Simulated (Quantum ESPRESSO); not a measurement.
A self-consistent single point of GeO2 (P3_121, 9 atoms in the cell) with Quantum ESPRESSO.

Level of theory: revPBE, GBRV 1.5 ultrasoft (PBE) pseudopotentials (plane waves; Quantum ESPRESSO).

```
GeO2
1.0
    5.05926     0.00000     0.00000
   -2.52963     4.38145     0.00000
    0.00000     0.00000     5.75709
Ge O
3 6
Direct
  0.55065   0.55065   0.00000
  0.44935   0.00000   0.33333
  0.00000   0.44935   0.66667
  0.30465   0.39560   0.75600
  0.60440   0.90905   0.08933
  0.09095   0.69535   0.42267
  0.39560   0.30465   0.24400
  0.90905   0.60440   0.91067
  0.69535   0.09095   0.57733
```

Reference input (self-consistent single point, DFT, revPBE, plane waves, GBRV 1.5 ultrasoft (PBE) pseudopotentials): ecutwfc = 50 Ry; ecutrho = 250 Ry; occupations = fixed; input_dft = revpbe; potentials = {Ge: ge_pbe_v1.4.uspp.F.UPF, O: o_pbe_v1.2.uspp.F.UPF}; K_POINTS = automatic 4 4 3 0 0 0; nbnd = 47; conv_thr = 1e-11 Ry. This run's input differs from it in these lines:

```diff
@@ -20,2 +20,3 @@
    conv_thr = 1.0e-11,
+   tqr = .true.,
 /
```

Output (repeated stretches shortened):

```
     Self-consistent Calculation

     iteration #  1     ecut=    50.00 Ry     beta= 0.70

     total energy              =    -834.18317094 Ry
     estimated scf accuracy    <       2.51342190 Ry

     iteration #  2     ecut=    50.00 Ry     beta= 0.70

     total energy              =    -834.85214049 Ry
     estimated scf accuracy    <       2.55925781 Ry

     iteration #  3     ecut=    50.00 Ry     beta= 0.70

     total energy              =    -835.31855502 Ry
     estimated scf accuracy    <       0.01119478 Ry

   [... 7 blocks of this kind left out ...]

     iteration # 11     ecut=    50.00 Ry     beta= 0.70

     total energy              =    -835.32407003 Ry
     estimated scf accuracy    <          6.8E-11 Ry

     iteration # 12     ecut=    50.00 Ry     beta= 0.70
     End of self-consistent calculation

     highest occupied, lowest unoccupied level (ev):     3.3686    6.6965

!    total energy              =    -835.32407003 Ry
     estimated scf accuracy    <          2.8E-14 Ry

     convergence has been achieved in  12 iterations

     Forces acting on atoms (cartesian axes, Ry/au):

     atom    1 type  1   force =    -0.00163400   -0.00283017    0.00000000
     atom    2 type  1   force =     0.00326799    0.00000000    0.00000000
     atom    3 type  1   force =    -0.00163400    0.00283017    0.00000000
     atom    4 type  2   force =    -0.00274666    0.00030438    0.00019231
     atom    5 type  2   force =     0.00110973   -0.00253086    0.00019231
     atom    6 type  2   force =     0.00163693    0.00222649    0.00019231
   [... lines left out ...]

     Total force =     0.008836     Total SCF correction =     0.000000

          total   stress  (Ry/bohr**3)                   (kbar)     P=       -8.85
  -0.00006345   0.00000000   0.00000000           -9.33        0.00        0.00
   0.00000000  -0.00006345  -0.00000000            0.00       -9.33       -0.00
   0.00000000  -0.00000000  -0.00005363            0.00       -0.00       -7.89

   JOB DONE.
```

The run converged in 12 iterations. Against the reference run the free energy stays essentially unchanged (within 1 meV/atom), the pressure goes from 1.16 to -0.89 GPa, the largest force stays at 0.084 eV/Å and the gap on the mesh moves little (3.327 to 3.328 eV). The shift in pressure is a numerical artefact, not physics: `tqr` treats the augmentation charges in real space, and Quantum ESPRESSO warned in this run that their integrals were too different from the target charges.

The starting cell comes from a database of computed structures (which also holds hypothetical and non-ambient phases and stackings), without a prior relaxation at this level. Its lattice was rescaled by a random factor within 2.5 % of one.

Cost on one core of a shared machine: roughly 70 s.
